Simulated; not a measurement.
Input and output of a self-consistent single point for Mg₃Sb₂ (P-3m1, 5 atoms in the cell) (unnamed code).

Method of the run: LDA (PW92), default PAW files made with PBE (plane waves; the unnamed code).

```yaml
crystal:
  lattice:
    - [4.50256, 0.00000, 0.00000]
    - [-2.25128, 3.89933, 0.00000]
    - [0.00000, 0.00000, 7.13391]
  atoms:
    - { symbol: Mg, position: [0.00000, 0.00000, 0.00000] }
    - { symbol: Mg, position: [0.33333, 0.66667, 0.36662] }
    - { symbol: Mg, position: [0.66667, 0.33333, 0.63338] }
    - { symbol: Sb, position: [0.33333, 0.66667, 0.77187] }
    - { symbol: Sb, position: [0.66667, 0.33333, 0.22813] }
```

Reference input (self-consistent single point, DFT, PBE, plane waves, default PAW files): basis.ecutwfc = 420 eV; kpoints.mp_grid.grid = 7 7 4; hamiltonian.xc = pbe; hamiltonian.pseudopotentials = {kind: paw} (the program's default PAW files); scf.occupations.method = fermi_dirac; scf.occupations.width = 0.05 eV. This run's input differs from it in these lines:

Unnamed-code input:
```diff
@@ -17,3 +17,3 @@
 hamiltonian:
-  xc: pbe
+  xc: lda
   pseudopotentials:
```

Output (repeated stretches shortened):

```
SCF iter   1: F=—  HF=-18378.488051 eV  |F-HF|=—  |Δ(HF+E_count)|=         —  Δρ=7.04e-3  dr2=2.50e-2  ethr=1.77e-3  ⟨swp⟩=8.5  Hψ=4500  notcnv=0  defer=1
all-band conjugate gradients solve this SCF's bands
preconditioner: auto → Resta (q_TF=auto, 2.413 Å⁻¹)
SCF iter   2: F=—  HF=-18378.473472 eV  |F-HF|=—  |Δ(HF+E_count)|=   1.46e-2  Δρ=3.02e-3  dr2=5.25e-3  ethr=4.16e-5  ⟨swp⟩=2.0  Hψ=2210  notcnv=0  defer=28
SCF iter   3: F=—  HF=-18378.472233 eV  |F-HF|=—  |Δ(HF+E_count)|=   1.24e-3  Δρ=7.28e-4  dr2=5.43e-4  ethr=8.74e-6  ⟨swp⟩=3.0  Hψ=1956  notcnv=0  defer=28
SCF iter   4: F=—  HF=-18378.472207 eV  |F-HF|=—  |Δ(HF+E_count)|=   2.64e-5  Δρ=1.24e-4  dr2=4.09e-5  ethr=9.06e-7  ⟨swp⟩=1.8  Hψ=1048  notcnv=0  defer=28
SCF iter   5: F=—  HF=-18378.472201 eV  |F-HF|=—  |Δ(HF+E_count)|=   6.16e-6  Δρ=4.08e-5  dr2=1.80e-6  ethr=6.81e-8  ⟨swp⟩=2.0  Hψ=1416  notcnv=0  defer=28
SCF iter   6: F=-18378.472201 eV  HF=-18378.472201 eV  |F-HF|=3.00e-8  |Δ(HF+E_count)|=   2.16e-9  Δρ=7.43e-6  dr2=8.21e-8  ethr=1.67e-10  ⟨swp⟩=8.3  Hψ=5222  notcnv=0
SCF 1 converged in 6 iterations: F = -18378.472201 eV  dr2 = 8.21e-8
Free energy (F): -18378.472201 eV
Internal energy: -18378.471385 eV  (E = F + TS)
E sigma→0 (E₀):  -18378.471793 eV
Entropy (-TS):   -0.000816 eV (-0.163 meV/atom)
Fermi energy:    7.655152 eV
--- Forces (eV/Å), atoms counted from 1 ---
  atom   1  Mg     0.00000000     0.00000000     0.00000000
  atom   2  Mg     0.00000000    -0.00000000     0.01321451
  atom   3  Mg     0.00000000     0.00000000    -0.01321451
  atom   4  Sb     0.00000000     0.00000000     0.14705361
  atom   5  Sb    -0.00000000    -0.00000000    -0.14705361
--- Stress (GPa, compression-positive) ---
       -0.005247       0.000000      -0.000000
        0.000000      -0.005247      -0.000000
       -0.000000       0.000000      -0.150684
  P = ⅓ Tr σ = -0.0537 GPa (-0.537 kbar)
  The stress holds the Pulay correction. Without it, at fixed plane waves, as pw.x and ABINIT print it: P = -0.0715 GPa
```

The run converged in 6 iterations. Against the reference run the pressure goes from 3.13 to -0.05 GPa, the largest force goes from 0.254 to 0.147 eV/Å and the gap on the mesh goes from 0.305 to 0.249 eV.

The starting cell comes from a database of computed structures (which also holds hypothetical and non-ambient phases and stackings), without a prior relaxation at this level. Its lattice was rescaled by a random factor within 2.5 % of one. Spin-orbit coupling is off. The unnamed code's pressure includes its estimate of the finite-basis (Pulay) stress.
